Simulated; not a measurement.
## GeTe, response to strain

Start from GeTe (space group R3m, No. 160).

```
GeTe
1.0
    2.11331     1.22012     3.63992
   -2.11331     1.22012     3.63992
    0.00000    -2.44024     3.63992
Ge Te
1 1
Direct
  0.23423   0.23423   0.23423
  0.76577   0.76577   0.76577
```

Cartesian axes are those of the cell as printed, and plane normals are given along them.

Strains are applied to the cell and any free atomic positions relax; under biaxial strain the out-of-plane vector relaxes too; under stress the whole cell relaxes.

Levels (PAW): PBE (420 eV, no SOC); r2SCAN (500 eV, scalar-relativistic without spin-orbit coupling).

The base cell above is that of PBE; each level relaxes its own structures.

Notes on the quantities. energy relative to the base: free energy F.

```json
[
 {"case": "biaxial strain −3.17 %, plane normal [001], relaxed out of plane", "energy relative to the base, PBE": "+16 meV/atom", "energy relative to the base, r2SCAN": "+16 meV/atom"},
 {"case": "biaxial strain −0.41 %, plane normal [001], relaxed out of plane", "energy relative to the base, PBE": "+0.3 meV/atom", "energy relative to the base, r2SCAN": "+0.3 meV/atom"},
 {"case": "biaxial strain +3.49 %, plane normal [001], relaxed out of plane", "energy relative to the base, PBE": "+17 meV/atom", "energy relative to the base, r2SCAN": "+18 meV/atom"},
 {"case": "isotropic strain −5.25 %", "energy relative to the base, PBE": "+95 meV/atom", "energy relative to the base, r2SCAN": "+95 meV/atom"},
 {"case": "isotropic strain −1.34 %", "energy relative to the base, PBE": "+5.3 meV/atom", "energy relative to the base, r2SCAN": "+5.4 meV/atom"},
 {"case": "uniaxial strain ε_xx = −2.08 %", "energy relative to the base, PBE": "+3.5 meV/atom", "energy relative to the base, r2SCAN": "+3.7 meV/atom"},
 {"case": "uniaxial strain ε_yy = +1.34 %", "energy relative to the base, PBE": "+1.3 meV/atom", "energy relative to the base, r2SCAN": "+1.4 meV/atom"},
 {"case": "uniaxial strain ε_yy = +1.44 %", "energy relative to the base, PBE": "+1.5 meV/atom", "energy relative to the base, r2SCAN": "+1.6 meV/atom"},
 {"case": "uniaxial strain ε_zz = +1.99 %", "energy relative to the base, PBE": "+1.2 meV/atom", "energy relative to the base, r2SCAN": "+1.0 meV/atom"},
 {"case": "uniaxial stress, 0.5 GPa compression along z", "energy relative to the base, PBE": "+0.7 meV/atom", "energy relative to the base, r2SCAN": "+0.7 meV/atom"},
 {"case": "tensor shear ε_xz = +1.65 %", "energy relative to the base, PBE": "+2.4 meV/atom", "energy relative to the base, r2SCAN": "+2.6 meV/atom"}
]
```

The two levels differ by at most about 1.1 meV/atom. They put the cases in the same order.

A case with no gap was solved on a k-mesh chosen for an insulator, which is coarse for it. Stability under load was not tested beyond the relaxation. All final runs are without spin polarisation. No dispersion term is included.
